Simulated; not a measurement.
## MoSe2, alloy series

Take MoSe2 in the 2H-MoS2 type structure (space group P6_3/mmc, No. 194; a = 3.305 Å, c = 13.091 Å; layered, stacked along the Cartesian z axis) as the base.

The other end (x = 1) is MoS$_{2}$ (space group P6_3/mmc, No. 194; layered, stacked along the Cartesian z axis): 18.07 Å³/atom, gap 1.01 eV.

S replaces a fraction x of Se; each row is one arrangement (x, atoms in the cell, starting space group or random), fully relaxed.

All numbers come from plane-wave PAW DFT at the r2SCAN+rVV10 level (unnamed code 500 eV), spin-orbit coupling left out, earlier PAW set.

Candidates:
(a) x(S) = 0.5, 12 atoms, Pm
(b) x(S) = 0.625, 12 atoms, Pm
(c) x(S) = 0.375, 12 atoms, P3m1
(d) x(S) = 0.25, 12 atoms, Pmm2

For the base:

```
Item                Value
---------------  --------
Volume per atom  20.64 Å³
```

Task: Order them by volume per atom, lowest first.

Result: (b) x(S) = 0.625, 12 atoms, Pm (19.02 Å³), (a) x(S) = 0.5, 12 atoms, Pm (19.37 Å³), (c) x(S) = 0.375, 12 atoms, P3m1 (19.64 Å³), (d) x(S) = 0.25, 12 atoms, Pmm2 (20.01 Å³)

These are small ordered cells, not random alloys; other orderings at the same x differ. Whether these cells are dynamically stable was not tested.
